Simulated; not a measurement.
The reference is As in the A7 type structure (space group R-3m, No. 166; a = 3.7840 Å, c = 10.1065 Å (hexagonal axes); layered).

Method: DFT with PBE-D3(BJ), PAW potentials and a 420 eV plane-wave cutoff, no SOC, earlier PAW set.

For the base:

The band gap comes out as zero and the density is 5.96 g/cm³. The shortest interatomic distance is 4.791 bohr.

It is then changed as follows: the layers are restacked (two layers a cell, second turned by 180° and not shifted, start P6_3mc; a/√3 is a third of the long diagonal of a hexagonal layer's cell, and shifts in brackets are in units of the in-plane vectors) and relaxed.

Starting cell:

```
As
1.0
   -1.89202    -3.27708     0.00000
   -1.89202     3.27708     0.00000
    0.00000     0.00000    -6.73767
As
4
Cartesian
 -1.89202  -1.09236   0.00000
 -1.89202   3.27708  -5.45118
 -1.89202   1.09236  -3.36884
 -1.89202  -3.27708  -2.08235
```

How does this affect the energy relative to the base?

The energy rises by 0.05 eV/atom (to 0.01 eV only: unlike meshes or grids).

Estimate the effect on the band gap.

The band gap stays zero.

What does the calculation give for the density after the change?

The density shrinks by 0.48 g/cm³ (5.96 g/cm³ → 5.48 g/cm³).

What does the calculation give for the shortest interatomic distance after the change?

The shortest interatomic distance drops by 0.057 bohr, from 4.791 bohr to 4.734 bohr.

No phonon test of stability was made.
